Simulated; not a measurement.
Start from ZnSnP2 in the chalcopyrite structure (space group I-42d, No. 122; a = 5.650 Å, c = 11.325 Å).

Structures relaxed with r2SCAN (PAW; 500 eV plane waves; without spin-orbit coupling).

Base:

Simulated powder pattern, Mo Kα, λ = 0.71073 Å (kinematic, ideal powder, no thermal factors, no anomalous dispersion; the 8 strongest lines at most, above 2 %, up to 2θ = 40°):

```
2θ (°)  I/Imax (%)    hkl
------  ----------  -----
12.50          100  (112)
14.45           14  (200)
20.47           42  (204)
20.49           21  (220)
24.04           17  (116)
24.07           34  (312)
31.79           14  (316)
35.88           14  (424)
```

Now apply this change: a hydrostatic pressure of 45 GPa.

After the change:

Simulated powder pattern, Mo Kα, λ = 0.71073 Å (kinematic, ideal powder, no thermal factors, no anomalous dispersion; the 8 strongest lines at most, above 2 %, up to 2θ = 40°):

| 2θ (°) | I/Imax (%) | hkl |
|---|---|---|
| 13.86 | 100 | (112) |
| 16.07 | 15 | (200) |
| 22.68 | 40 | (204) |
| 22.81 | 19 | (220) |
| 26.57 | 16 | (116) |
| 26.78 | 31 | (312) |
| 35.29 | 13 | (316) |
| 39.98 | 12 | (424) |

The indices refer to the base's conventional cell; one index is shown for lines that coincide.

Load acts through the strain it causes; cell and atoms are relaxed under it. Whether these cells are dynamically stable was not tested. No other phases were tried under pressure.
